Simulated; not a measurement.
## Cl on the 1x1 (101) surface of tetragonal HfO2 (a metastable polymorph) (cut with top plane O), one in a 2x1 cell, started at the site 'bridge O-O (span 4.0 Å)'

Host crystal: tetragonal HfO2, with a band gap (PBE, scalar-relativistic without spin-orbit coupling).

Computed with r2SCAN, at the PBE geometry (plane waves to 500 eV, PAW).

Set-up: 37 atoms, 7.6 Å thick at the start under the adsorbate (thin: gaps and levels are the slab's own); mesh 3x3x1; 0.01 eV smearing; dipole correction on; single point; no symmetry held, on the structure that PBE left; spin-polarised, ending with about 1.0 μB a cell; orders that need a larger cell were not tried, no spin-orbit, no U, no dispersion correction. The program's check for a lower electronic state was not made. At the end it is bonded to Hf. In PBE it is, or lies within 0.03 eV of, the lowest of the starts that converged; the order may differ at this level.

The energy of the end state, in which the adsorbate broke or entered a bond of the host, against ½ Cl2(g) at the same level comes out as -0.41 eV. The change of the step from the bottom to the top vacuum level, against the clean slab comes out as 0.60 eV and the height of the binding atom over the mean of the host atoms within 0.3 Å of the top one comes out as 1.488 Å. The magnetic moment of the cell is 1.00 μB and the note comes out as in the relaxation the adsorbate left its starting site by 0.9 Å.

A negative adsorption energy means that the adsorbate is more stable on the surface than in its reference.
